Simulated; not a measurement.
Rutile MgH2 was calculated with dielectric-dependent PBE hybrid (plane waves, PAW).

Numerical settings: plane-wave cutoff 460 eV, 6×6×8 k mesh (along the axes of the cell as run), Fermi–Dirac smearing 0.01 eV, exact-exchange fraction 0.252 as found, scalar-relativistic PAW data made under PBE.

The cell has the measured lattice parameters. Conventional cell: a = 4.5010 Å, b = 4.5010 Å, c = 3.0100 Å, α = 90.00°, β = 90.00°, γ = 90.00°.

```xyz
6
Lattice="4.5010 0.0000 0.0000 0.0000 4.5010 0.0000 0.0000 0.0000 3.0100" Properties=species:S:1:pos:R:3 pbc="T T T"
Mg     0.0000     0.0000     0.0000
Mg     2.2505     2.2505     1.5050
H      1.3773     1.3773     0.0000
H      3.6278     0.8732     1.5050
H      0.8732     3.6278     1.5050
H      3.1237     3.1237     0.0000
```

List the 8 lowest band energies at Γ above −25 eV (eV, relative to the valence band maximum), grouping those that round alike.

At Γ: -7.16, -1.59 (×2), -0.47, 6.48, 7.06, 11.28 (×2).

Note: the run warned that its exchange threshold was loose for the stress; cell and atoms aren't relaxed at this level (largest force component 0.04 eV/Å, pressure -0.5 GPa).

The program is an electronic-structure code.
